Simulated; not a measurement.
How the lattice constant a of CsCl-type PdAl (model structure) moves with the method

No measured value is used here.

```json
[
 {"level (code)": "LDA", "value (Å)": "3.017"},
 {"level (code)": "PBE", "value (Å)": "3.077"},
 {"level (code)": "PBEsol", "value (Å)": "3.043"},
 {"level (code)": "r²SCAN", "value (Å)": "[?]"}
]
```

Complete the blanks.


- r²SCAN, value (Å): 3.052

The program's density-functional and Hartree–Fock values are scalar-relativistic unless marked +SOC, with PAW data made under PBE.

A model structure was made by putting elements into a prototype or built by hand; it is no filed structure, need not be a known phase, and can be a saddle point held by its symmetry.
